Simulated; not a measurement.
**A Mg slab with (0001) faces, hcp stacking (9 atoms a cell, 9 planes), at the in-plane lattice given**

Method: PBE (plane waves to 420 eV, PAW).

Model: 9-atom slab, 12x12x1 mesh, Fermi-Dirac 0.1 eV, dipole correction, all atoms relaxed from evenly spaced planes, the outermost at 0.19753 and 0.71210 of the cell height; symmetry of the start imposed; no spin, no spin-orbit, no U.

End structure:

```yaml
crystal:
  lattice:
    - [3.20900, 0.00000, 0.00000]
    - [-1.60450, 2.77908, 0.00000]
    - [0.00000, 0.00000, 40.50000]
  atoms:
    - { symbol: Mg, position: [0.33333, 0.66667, 0.20016] }
    - { symbol: Mg, position: [0.66667, 0.33333, 0.26467] }
    - { symbol: Mg, position: [0.33333, 0.66667, 0.32825] }
    - { symbol: Mg, position: [0.66667, 0.33333, 0.39154] }
    - { symbol: Mg, position: [0.33333, 0.66667, 0.45481] }
    - { symbol: Mg, position: [0.66667, 0.33333, 0.51809] }
    - { symbol: Mg, position: [0.33333, 0.66667, 0.58138] }
    - { symbol: Mg, position: [0.66667, 0.33333, 0.64496] }
    - { symbol: Mg, position: [0.33333, 0.66667, 0.70947] }
```

```json
{
  "work_function_of_the_top_face": "3.68 eV",
  "energy_released_by_relaxation": "0.006 eV",
  "cost": "very roughly 100 core-seconds"
}
```
